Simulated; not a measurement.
The parent structure is KF in the rock salt structure (space group Fm-3m, No. 225; a = 5.421 Å). Axes: x, y, z lie along the cube axes.

The values are results of PBE (PAW, without spin-orbit coupling), not measurements.

Now apply this change: the cell is scaled by 0.9850 in all directions; the atoms relax in the strained cell.

Question: Predict the stress tensor and what it implies for the stiffness.

Answer: Stress of the strained cell less that of the base (GPa, compression positive):
```
   1.46    0.00    0.00
   0.00    1.46    0.00
   0.00    0.00    1.46
```

Then B = −ΔP/(ΔV/V₀) with ΔV/V₀ = -0.0443 gives secant stiffness values (nonlinear terms included at this strain): B ≈ 33 GPa.

Stability against distortions was not tested.
